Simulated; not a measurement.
Take La2O3 (space group P-3m1, No. 164) as the base.

```
CELL_PARAMETERS angstrom
      3.93519     0.00000     0.00000
     -1.96759     3.40797     0.00000
      0.00000     0.00000     6.12567
ATOMIC_POSITIONS crystal
  La 0.33333 0.66667 0.24612
  La 0.66667 0.33333 0.75388
  O  0.00000 0.00000 0.00000
  O  0.33333 0.66667 0.64612
  O  0.66667 0.33333 0.35388
```

All numbers come from an electronic-structure code, r2SCAN, PAW, cutoff 500 eV, no spin-orbit coupling, earlier PAW set.

Base values:

The electron mass is 1.3 mₑ (at K) and the smallest direct gap comes out as 4.35 eV.

It is then changed as follows: a hydrostatic pressure of 22.5 GPa.

Q: Predict the new electron mass and smallest direct gap.

A: The electron mass (principal values) becomes 1.0, 1.0, 1.1 mₑ (at K) (base: 1.3 mₑ (at K)); the smallest direct gap falls by 0.051 eV, from 4.35 eV to 4.29 eV.

Load acts through the strain it causes; cell and atoms are relaxed under it. Effective masses come from finite differences of ±0.01 Å⁻¹. One number stands for values within 4 % of each other. Whether these cells are dynamically stable was not tested. No other phases were tried under pressure.
